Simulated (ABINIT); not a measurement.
## Several settings converged on Ni (Fm-3m, 1 atom in the cell)

```
Ni
1.0
    0.00000     1.75472     1.75472
    1.75472     0.00000     1.75472
    1.75472     1.75472     0.00000
Ni
1
Direct
  0.00000   0.00000   0.00000
```
Moments meant for the start (each program seeds them in its own way; μB, in the order of the atoms Ni): 1.0.

Base method: PBE, norm-conserving pseudopotentials (PseudoDojo nc-sr-05 PBE standard) (plane waves; ABINIT).

Base settings: pseudos = [Ni.upf]; ecut = 49 Ha; nsppol = 2; occopt = 7; tsmear = 0.1 eV; ngkpt = 6 6 6; nshiftk = 1; shiftk = 0 0 0; potentials = PseudoDojo nc-sr-05 PBE standard; nband = 15.

The count of work is k-points × plane waves × bands × iterations; it is no time. Core times come from one kind of shared machine, to one figure; runs under 30 s give none.

**The cutoff for other potential files**

Level: DFT, PBE, plane waves, PAW (JTH v2.0 PBE PAW).

In this ladder: pseudos = [Ni.GGA_PBE-JTH.xml]; potentials = JTH v2.0 PBE PAW; pawxcdev = 0. Moved along: pawecutdg.

The second cell is the first with its lattice scaled by 0.98.

The mesh stays at the base's, so the ladder's end is converged at best in this setting alone.

Only quantities that move along the ladder and can be compared are tabulated.

| ecut | free energy less the last step's (meV/atom) | energy of the compressed cell less the first (meV/atom) | pressure (GPa) | net moment (μB/atom) | count of work / last |
|---|---|---|---|---|---|
| 14 Ha | 16444.11 | -497.81 | -1277.93 | 0.614 | 0.11 |
| 16 Ha | 5102.84 | 64.03 | -475.92 | 0.639 | 0.12 |
| 21 Ha | 520.08 | 34.72 | -12.56 | 0.639 | 0.19 |
| 26 Ha | 426.95 | 36.22 | -6.49 | 0.639 | 0.26 |
| 30 Ha | 252.50 | 36.03 | -12.43 | 0.639 | 0.36 |
| 36 Ha | 57.44 | 33.07 | -3.73 | 0.639 | 0.47 |
| 45 Ha | 22.32 | 34.94 | 1.69 | 0.639 | 0.65 |
| 60 Ha | 0.00 | 34.97 | 1.41 | 0.639 | 1.0 |

Coarsest ecut that holds the pressure within 1 GPa of the last step, with all finer ones: 45 Ha; the step before is off by 5.1 GPa.

Coarsest ecut that holds the net moment within 0.01 μB/atom of the last step, with all finer ones: 16 Ha, at 0.12 of the last step's count of work; the step before is off by 0.025 μB/atom.

Coarsest ecut that holds the energy of the compressed cell less the first within 0.2 meV/atom of the last step, with all finer ones: 45 Ha; the step before is off by 1.9 meV/atom.

At the lowest cutoff the pressure lies 1280 GPa under the last step's, the usual sign of Pulay stress in an incomplete plane-wave basis.

**The relaxed cell against the cutoff**

In this ladder: ionmov = 22; ntime = 40; tolmxf = 5e-05 Ha/bohr; optcell = 2; dilatmx = 1.08; ecutsm = 0.5 Ha.

The mesh stays at the base's, so the ladder's end is converged at best in this setting alone.

Only quantities that move along the ladder and can be compared are tabulated.

The magnetic state is not the same in all runs (site moments differ, or a search went on to a lower state), so steps between rows are not convergence errors alone.

| ecut | relaxed volume (Å³/atom) | relaxation steps | core time / last (rough) |
|---|---|---|---|
| 24 Ha | 10.306 | 8 | 0.3 |
| 34 Ha | 10.561 | 10 | 0.6 |
| 42 Ha | 10.796 | 3 | 0.4 |
| 49 Ha | 10.842 | 3 | 0.2 |
| 59 Ha | 10.842 | 3 | 0.5 |
| 74 Ha | 10.842 | 3 | 0.5 |
| 98 Ha | 10.842 | 3 | 1 |

Coarsest ecut that holds the relaxed volume within 0.022 Å³/atom of the last step, with all finer ones: 49 Ha; the step before is off by 0.046 Å³/atom. The core times scatter too much to rank neighbouring cutoffs: 49 Ha took less time than 42 Ha with the same number of relaxation steps.

At the lowest cutoff the cell relaxes to a volume 4.9 % smaller than at the highest.

On the base run: the starting cell has typed, rounded lattice constants, without a prior relaxation at this level. Its lattice was rescaled by up to half a per cent. With one magnetic atom in the cell only a parallel order is possible. Without a gap this mesh is coarse (it stands for a supercell whose shortest vector is 15 Å).

Left out of this page: 1 run of the series failed or unconverged.
